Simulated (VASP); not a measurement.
## AlN: transverse stress against strain

AlN (zinc blende, F-43m, 10.486 Å³/atom and stress up to 0.13 GPa in the relaxed cell, cube axes along x, y and z) under an equal strain ε along x and y, with z held. PBEsol in VASP (plane waves, PAW), 600 eV, 12×12×12 Γ-centred mesh, Gaussian smearing 0.05 eV; ions are relaxed, or left where forces stay under 0.02 eV/Å, within the symmetry of each cell. Stress is positive for a compressed cell.

Here s stands for strain and y for stress zz.

| strain (%) | stress zz (GPa) |
|---|---|
| -3.00 | ? |
| -1.50 | 4.99 |
| -1.00 | 3.20 |
| -0.50 | 1.50 |
| 0.00 | -0.13 |
| 0.50 | -1.68 |
| 1.00 | -3.16 |
| 1.50 | -4.57 |

Taking a straight line for y over the 7 complete rows: Means: s 0, y 0.021. About the means, the sum of products is -22.290 and the sum of squares of s is 7.0000; the slope is their ratio. Least squares gives y = 0.021 - 3.1843·s. Residuals (row less fit): 0.193, -0.005, -0.113, -0.151, -0.109, 0.003, 0.185; standard error 0.154 (degrees of freedom: 5). The slope gives the elastic constant 2C12 = 318 ± 6 GPa (± standard error of the fit, which holds the terms cut off).

### Question
Predict the withheld y at s = -3.00 from the fit, and compare with the calculation.

### Answer
y = 0.021 - 3.1843 × (-3.0) = 9.574 GPa. The calculation gives 10.88 GPa, 1.306 GPa above the prediction (8.5 % of the range of y in the table). The row lies outside the fitted rows, so this is an extrapolation. From the scatter of the fitted rows alone, a prediction at this place has a standard error of 0.240 GPa, so the miss is 5.4 times that.

A polynomial of degree 2 through the 12 other runs of the series gives 10.82 there, so most of the miss is curvature that the fit leaves out. AlN is here a metastable form; wurtzite is the usual one. Rows are the converged runs of the series near zero and its far end, less any whose ions stayed unrelaxed beside relaxed ones; series whose fitted rows scatter by over a few per cent of the range, as at a crossing or softening among them, aren't shown in this form. Most that stay on the fit to the last digits aren't either.
